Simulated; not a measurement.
Base system: MgSe in the rock salt structure (space group Fm-3m, No. 225; a = 5.4722 Å). Axes: x, y, z lie along the cube axes.

Level of theory: Kohn–Sham DFT with the r2SCAN functional, run with PAW and 500 eV plane waves, no spin-orbit coupling.

Perturbation: an isotropic linear strain of −1.32 %, atoms relaxed at fixed cell.

Question: Predict the stress tensor and what it implies for the stiffness.

Answer: Stress of the strained cell less that of the base (GPa, compression positive):
```
   2.86    0.00    0.00
   0.00    2.86    0.00
   0.00    0.00    2.86
```

Then B = −ΔP/(ΔV/V₀) with ΔV/V₀ = -0.0391 gives secant stiffness values (nonlinear terms included at this strain): B ≈ 73 GPa.

As a check, the harmonic strain energy −½ V₀ Δσ:ε is 7.2 meV/atom; the computed energy rise is 6.9 meV/atom.

Stability against distortions was not tested.
